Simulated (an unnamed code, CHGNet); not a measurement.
**PbI2 (R-3m, No. 166): properties by level of theory**

```tsv
level (code)	equilibrium lattice constant a (Å)	c axis length (Å)
CHGNet 0.3.0	…	23.791
CHGNet-r²SCAN	4.615	…
LDA (unnamed code)	…	20.605
r²SCAN+rVV10 (unnamed code)	4.561	…
```

**Question.** What belongs in the gaps?

**Answer.** 
- CHGNet 0.3.0, equilibrium lattice constant a (Å): 4.648
- CHGNet-r²SCAN, c axis length (Å): 22.206
- LDA (unnamed code), equilibrium lattice constant a (Å): 4.465
- r²SCAN+rVV10 (unnamed code), c axis length (Å): 21.282

Caveats: LDA has no dispersion term either, though it tends to give short spacings of layers, chains or molecules (LDA). The unnamed code's density-functional and Hartree–Fock values are scalar-relativistic unless marked +SOC, with PAW data made under PBE.
